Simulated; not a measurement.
Given:

```yaml
crystal:
  lattice:
    - [2.81623, 0.00000, 0.00000]
    - [1.40811, 2.43892, 0.00000]
    - [0.00000, 0.00000, 4.88948]
  atoms:
    - { symbol: Au, position: [0.33333, 0.33333, 0.25000] }
    - { symbol: Au, position: [0.66667, 0.66667, 0.75000] }
```

No spin polarisation.

Level of theory: PBEsol, PAW, cutoff 420 eV, no spin-orbit coupling. Γ-centred 23×23×12 mesh, Fermi–Dirac width 0.1 eV.

Question: Predict the band gap, in-plane stress and space group.

Answer: 
- Band gap = zero
- Mean in-plane stress (compression positive) = +4.6 GPa
- Space group = P6_3/mmc (No. 194)

The cells carry an imposed strain or load. No phonon test of stability was made. The cell was made from Au in the hcp (Mg type) structure (space group P6_3/mmc, No. 194) by this change: biaxial strain −1.59 %, plane normal [001], relaxed out of plane. This is not the structure that Au has at room temperature and ambient pressure.
